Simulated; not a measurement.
# Effect of tensor shear ε_xz = +3.38 % on CdSe

Base system: CdSe in the zinc blende structure (space group F-43m, No. 216; a = 6.196 Å). Axes: x, y, z lie along the cube axes.

The change: tensor shear ε_xz = +3.38 % (engineering shear γ = 0.0676); the atoms relax in the strained cell.

Method: Kohn–Sham DFT with the PBE functional, run with PAW and 420 eV plane waves, no spin-orbit coupling. k-mesh 9×9×9 (Γ-centred); smearing 0.05 eV (Fermi–Dirac).

| quantity | base | changed | shift |
|---|---|---|---|
| volume per atom | 29.74 Å³ | 29.70 Å³ | -0.034 Å³ |
| space group | F-43m (No. 216) | Imm2 (No. 44) | – |
| energy relative to the base (free energy F) | 0 meV/atom | +9.2 meV/atom | +9.2 meV/atom |
| band gap | 0.49 eV | 0.34 eV | -0.156 eV |
| gap character | direct at Γ | direct at Γ | – |
| valence-band top at Γ (three highest levels, from the VBM) | 0.00, 0.00, 0.00 eV | 0.00, -0.19, -0.28 eV | – |
| largest internal atomic displacement | – | 0.041 Å | – |
| stress (xx, yy, zz, yz, xz, xy; compression positive) | – | (-0.01, -0.05, -0.01, 0.00, -1.47, 0.00) GPa | – |

Final structure:

```xyz
2
Lattice="0.1047 3.0981 3.0981 3.2029 0.0000 3.2029 3.0981 3.0981 0.1047" Properties=species:S:1:pos:R:3 pbc="T T T"
Se     4.8043     4.6880     4.8043
Cd     0.0000    -0.0408     0.0000
```

Gaps are read on the SCF mesh and a high-symmetry path. No phonon test of stability was made. k-point labels follow each cell's own Brillouin zone.
